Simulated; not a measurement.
# What Zn → V does to KZnF3

Consider KZnF$_{3}$ in the cubic perovskite structure (space group Pm-3m, No. 221; a = 4.053 Å).

Modification: V takes the place of Zn on all its sites, then cell and atoms are relaxed.

All numbers come from PBEsol, PAW, 420 eV (no spin-orbit coupling), earlier PAW set. Settings: 8×8×8 k-points, 0.05 eV Fermi–Dirac smearing.

```json
[
 {"quantity": "volume per atom", "base": "13.32 Å³", "changed": "13.85 Å³", "shift": "+0.53 Å³"},
 {"quantity": "density", "base": "4.03 g/cm³", "changed": "3.53 g/cm³", "shift": "-0.50 g/cm³"},
 {"quantity": "lattice parameter a", "base": "4.053 Å", "changed": "4.106 Å", "shift": "+0.053 Å"},
 {"quantity": "space group", "base": "Pm-3m (No. 221)", "changed": "Pm-3m (No. 221)", "shift": "–"},
 {"quantity": "shortest interatomic distance", "base": "2.027 Å", "changed": "2.053 Å", "shift": "+0.0265 Å"},
 {"quantity": "band gap", "base": "3.70 eV", "changed": "0.57 eV", "shift": "-3.124 eV"},
 {"quantity": "gap character", "base": "indirect, R → Γ", "changed": "indirect, R → Γ", "shift": "–"},
 {"quantity": "smallest direct gap", "base": "5.52 eV", "changed": "0.99 eV", "shift": "-4.53 eV"},
 {"quantity": "width of the top valence band", "base": "1.82 eV", "changed": "6.85 eV", "shift": "+5.03 eV"},
 {"quantity": "electron mass", "base": "0.44 mₑ (at Γ)", "changed": "0.52 mₑ (at Γ)", "shift": "–"},
 {"quantity": "magnetic state", "base": "not spin-polarised", "changed": "ferromagnetic", "shift": "–"},
 {"quantity": "largest site moment", "base": "0.00 μB", "changed": "2.18 μB", "shift": "+2.18 μB"}
]
```

Cost of the whole job for the changed cell (relaxation, final SCF and bands): about 120 core-seconds (a rough figure).

The magnetic state is the one reached from the starting moments; the real material's order can differ, and small cells can't hold many antiferromagnetic ones. Masses are band curvatures over ±0.01 Å⁻¹ around the edge. Whether these cells are dynamically stable was not tested. Many cubic perovskites are stable only at high temperature; tilts and polar distortions were not tested.
